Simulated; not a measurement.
**Response to strain in CaF2**

Take CaF2 in the fluorite structure (space group Fm-3m, No. 225) as the base.

```yaml
crystal:
  lattice:
    - [0.00000, 2.71957, 2.71957]
    - [2.71957, 0.00000, 2.71957]
    - [2.71957, 2.71957, 0.00000]
  atoms:
    - { symbol: Ca, position: [0.00000, 0.00000, 0.00000] }
    - { symbol: F, position: [0.25000, 0.25000, 0.25000] }
    - { symbol: F, position: [0.75000, 0.75000, 0.75000] }
```

Cartesian axes are those of the cell as printed.

Strains are applied to the cell and any free atomic positions relax; under biaxial strain the out-of-plane vector relaxes too; under stress the whole cell relaxes.

Levels (PAW): r2SCAN (500 eV, no SOC); HSE06 (420 eV, no spin-orbit coupling).

Band gaps by level, all at the geometries relaxed with r2SCAN:

```tsv
case	r2SCAN	HSE06
base	8.03 eV	9.45 eV
biaxial strain −0.23 %, plane normal [001], relaxed out of plane	8.04 eV	9.46 eV
isotropic strain −5.15 %	9.04 eV	10.53 eV
tensor shear ε_xz = −0.37 %	8.03 eV	9.45 eV
strain tensor (xx, yy, zz, yz, xz, xy) = (+0.17, +1.23, +0.06, +0.59, +1.05, +0.80) %	7.92 eV	9.33 eV
uniaxial stress, 2 GPa tension along z	7.95 eV	9.36 eV
```

Single points use the geometry relaxed with r2SCAN. HSE06 was sampled on its mesh, a few special points and the semilocal edge points, so its gap is an upper bound. Stability under load was not tested beyond the relaxation.
